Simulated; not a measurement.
Start from ZnSe in the zinc blende structure (space group F-43m, No. 216).

```
CELL_PARAMETERS angstrom
      0.00000     2.86650     2.86650
      2.86650     0.00000     2.86650
      2.86650     2.86650     0.00000
ATOMIC_POSITIONS crystal
  Zn 0.00000 0.00000 0.00000
  Se 0.25000 0.25000 0.25000
```

Cartesian axes are those of the cell as printed.

The values are results of Kohn–Sham DFT with the PBE functional, run with PAW and 420 eV plane waves, spin-orbit coupling left out, not measurements.

Strains are applied to the cell and any free atomic positions relax; under biaxial strain the out-of-plane vector relaxes too.

One change was made to it. Results:

| quantity | base | after |
|---|---|---|
| band gap | 1.15 eV | 1.16 eV |
| volume per atom | 23.55 Å³ | 23.34 Å³ |
| electron mass | 0.090 mₑ (at Γ) | 0.091 mₑ (at Γ) |

### Question
Which change produced these results?
A) biaxial strain −1.00 %, plane normal [001], relaxed out of plane
B) biaxial strain +1.50 %, plane normal [001], relaxed out of plane
C) biaxial strain +0.50 %, plane normal [001], relaxed out of plane
D) biaxial strain −2.50 %, plane normal [001], relaxed out of plane
E) biaxial strain −0.50 %, plane normal [001], relaxed out of plane

### Answer
A, biaxial strain −1.00 %, plane normal [001], relaxed out of plane. For comparison, the electron mass in the other runs: biaxial strain +0.50 %, plane normal [001], relaxed out of plane gives 0.089 mₑ (at Γ); biaxial strain −0.50 %, plane normal [001], relaxed out of plane gives 0.090 mₑ (at Γ); biaxial strain −2.50 %, plane normal [001], relaxed out of plane gives 0.097 mₑ out of plane, 0.091 mₑ in plane (at Γ); biaxial strain +1.50 %, plane normal [001], relaxed out of plane gives 0.087 mₑ (at Γ).

Effective masses come from finite differences of ±0.01 Å⁻¹. Stability against distortions was not tested.
